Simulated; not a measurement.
The parent structure is K$_{2}$S in the anti-fluorite structure (space group Fm-3m, No. 225).

```xyz
3
Lattice="0.0000 3.6680 3.6680 3.6680 0.0000 3.6680 3.6680 3.6680 0.0000" Properties=species:S:1:pos:R:3 pbc="T T T"
K      1.8340     1.8340     1.8340
K      5.5020     5.5020     5.5020
S      0.0000     0.0000     0.0000
```

Cartesian axes are those of the cell as printed.

All numbers come from an electronic-structure code, PBEsol, PAW, cutoff 420 eV, no SOC.

The change: the cell is scaled by 0.9700 in all directions, atoms relaxed at fixed cell.

### Question
Predict the stress tensor and what it implies for the stiffness.

### Answer
Stress of the strained cell less that of the base (GPa, compression positive):
```
   2.24    0.00    0.00
   0.00    2.24    0.00
   0.00    0.00    2.24
```

Then B = −ΔP/(ΔV/V₀) with ΔV/V₀ = -0.0873 gives secant stiffness values (nonlinear terms included at this strain): B ≈ 26 GPa.

As a check, the harmonic strain energy −½ V₀ Δσ:ε is 21 meV/atom; the computed energy rise is 19 meV/atom.

No phonon test of stability was made.
